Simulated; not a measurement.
Unnamed-code run on LaB6 (P4mm, 7 atoms in the cell): self-consistent single point.

Level of theory: PBE, PAW files (plane waves; the unnamed code).

The change in words: lattice scaled by 0.98; kpoints.mp_grid.grid: 8 8 8 → 16 16 16. Reference geometry:
```
CELL_PARAMETERS angstrom
      4.14752     0.00000     0.00000
      0.00000     4.14752     0.00000
      0.00000     0.00000     4.14752
ATOMIC_POSITIONS crystal
  La 0.00000 0.00000 0.01205
  B  0.80100 0.50000 0.50000
  B  0.50000 0.19900 0.50000
  B  0.50000 0.80100 0.50000
  B  0.19900 0.50000 0.50000
  B  0.50000 0.50000 0.80100
  B  0.50000 0.50000 0.19900
```

Reference input (self-consistent single point, DFT, PBE, plane waves, PAW files): basis.ecutwfc = 420 eV; kpoints.mp_grid.grid = 8 8 8; hamiltonian.xc = pbe; hamiltonian.pseudopotentials = {kind: paw} (the program's default PAW files); scf.occupations.method = fermi_dirac; scf.occupations.width = 0.1 eV. This run's input differs from it in these lines:

Unnamed-code input:
```diff
@@ -3,5 +3,5 @@
   lattice:
-    - [4.147520, 0.000000, 0.000000]
-    - [0.000000, 4.147520, 0.000000]
-    - [0.000000, 0.000000, 4.147520]
+    - [4.064570, 0.000000, 0.000000]
+    - [0.000000, 4.064570, 0.000000]
+    - [0.000000, 0.000000, 4.064570]
   atoms:
@@ -17,3 +17,3 @@
 kpoints:
-  mp_grid: { grid: [8, 8, 8] }
+  mp_grid: { grid: [16, 16, 16] }
 hamiltonian:
```

Output (repeated stretches shortened):

```
SCF iter   1: F=—  HF=-7192.332423 eV  |F-HF|=—  |Δ(HF+E_count)|=         —  Δρ=7.96e-2  dr2=8.45e0  ethr=3.10e-3  ⟨swp⟩=5.3  Hψ=44948  notcnv=0
all-band conjugate gradients solve this SCF's bands
preconditioner: auto → Kerker (q_TF=auto, 2.372 Å⁻¹)
SCF iter   2: F=—  HF=-7190.509688 eV  |F-HF|=—  |Δ(HF+E_count)|=    1.82e0  Δρ=4.54e-2  dr2=3.00e0  ethr=3.10e-3  ⟨swp⟩=3.3  Hψ=20752  notcnv=0  defer=364
   [... lines left out ...]
SCF iter   5: F=—  HF=-7189.553119 eV  |F-HF|=—  |Δ(HF+E_count)|=   2.55e-3  Δρ=1.02e-3  dr2=9.55e-4  ethr=3.74e-5  ⟨swp⟩=3.1  Hψ=17082  notcnv=0
SCF iter   6: F=—  HF=-7189.553159 eV  |F-HF|=—  |Δ(HF+E_count)|=   4.02e-5  Δρ=1.37e-4  dr2=1.11e-5  ethr=3.29e-6  ⟨swp⟩=2.6  Hψ=17298  notcnv=0
SCF iter   7: F=—  HF=-7189.553102 eV  |F-HF|=—  |Δ(HF+E_count)|=   5.71e-5  Δρ=3.80e-5  dr2=2.03e-6  ethr=3.81e-8  ⟨swp⟩=2.0  Hψ=14264  notcnv=0
SCF iter   8: F=-7189.553102 eV  HF=-7189.553102 eV  |F-HF|=2.47e-9  |Δ(HF+E_count)|=   2.74e-7  Δρ=5.02e-6  dr2=1.80e-8  ethr=3.45e-10  ⟨swp⟩=5.7  Hψ=52763  notcnv=0
SCF 1 converged in 8 iterations: F = -7189.553102 eV  dr2 = 1.80e-8
Free energy (F): -7189.553102 eV
Internal energy: -7189.524946 eV  (E = F + TS)
E sigma→0 (E₀):  -7189.539024 eV
Entropy (-TS):   -0.028156 eV (-4.022 meV/atom)
Fermi energy:    12.917367 eV
--- Forces (eV/Å), atoms counted from 1 ---
  atom   1  La     0.00000000     0.00000000    -0.35588814
  atom   2  B      0.00082672     0.00000000     0.07847824
  atom   3  B     -0.00000000    -0.00082672     0.07847824
  atom   4  B      0.00000000     0.00082672     0.07847824
  atom   5  B     -0.00082672     0.00000000     0.07847824
  atom   6  B      0.00000000     0.00000000     0.03052281
  atom   7  B     -0.00000000     0.00000000     0.01142655
--- Stress (GPa, compression-positive) ---
       13.011571       0.000000       0.000000
        0.000000      13.011571       0.000000
        0.000000       0.000000      13.064027
  P = ⅓ Tr σ = 13.0291 GPa (130.291 kbar)
  The stress holds the Pulay correction. Without it, at fixed plane waves, as pw.x and ABINIT print it: P = 12.8540 GPa
```

The run converged in 8 iterations. Against the reference run the free energy rises by 25.7 meV/atom, the pressure goes from 0.84 to 13.03 GPa and the largest force goes from 0.278 to 0.356 eV/Å.

The starting cell has typed, rounded lattice constants, without a prior relaxation at this level. Its lattice was rescaled by up to half a per cent. One atom was moved a little off its site on purpose. For this run, on top of that: lattice scaled by 0.98. With a pressure of about 13 GPa the cell is away from its equilibrium volume at this level. The unnamed code's pressure includes its estimate of the finite-basis (Pulay) stress.

Cost on one core of a shared machine: roughly 40 s.
